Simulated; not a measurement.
**PBE and r2SCAN on defects in bcc Mo**

Formation energies from pure Mo and from bcc Ta; beta tin; hcp Ti; hcp Zn; silicon; ⅛ S8, every term with the same functional: PBE relaxations, and r2SCAN in PBE's cell and at PBE's places, which aren't its own minimum, while each reference phase is relaxed with its own functional.

Columns by functional: PBE, PAW; r2SCAN on PBE geometries, PAW. Neutral supercells at the host's relaxed lattice constants (Mo 54 sites, 4×4×4 shifted k-points), energies extrapolated to zero smearing, cell size and k-points not converged, no vibrational terms, no spin–orbit coupling. The fixed cell raises the energies of interstitial S in Mo (neighbours pushed by over 0.15 Å), by an amount not measured here. The defect cells aren't spin-polarised. The relaxations kept the symmetry of the starting sites, so a site may be a saddle.

```
defect                        E_f, PBE (eV)  E_f, r2SCAN (eV)
----------------------------  -------------  ----------------
Ti on the Mo site                     -0.72             -0.77
Si on the Mo site                     -0.46             -0.40
Ta on the Mo site                     -0.43             -0.52
Zn on the Mo site                      0.56              0.58
Sn on the Mo site                      0.69          withheld
S on the Mo site                       1.08              1.27
Mo vacancy                             2.96              3.29
S interstitial (tetrahedral)           4.18              4.04
```

Question: Fit a straight line y = a + b·x to the 7 complete rows (x: E_f, PBE (eV); y: E_f, r2SCAN (eV)) and predict the withheld row, Sn on the Mo site.

Answer: Means x̄ = 1.024, ȳ = 1.070; Σ(x − x̄)² = 21.285, Σ(x − x̄)(y − ȳ) = 21.612; so b = 1.015 and a = ȳ − b·x̄ = 0.02996, with R² = 0.99 and a root-mean-square residual of 0.15. At x = 0.69 the line gives ȳ + b(x − x̄) = 0.73.

The run for Sn on the Mo site gave 0.51, so the line lies 0.22 too high.

Over all 8 rows r2SCAN less PBE is 0.02 eV on average (median -0.02, from -0.18 to 0.33); the rows are of unlike kinds, so the high R² of such a line mostly reflects the spread of x.
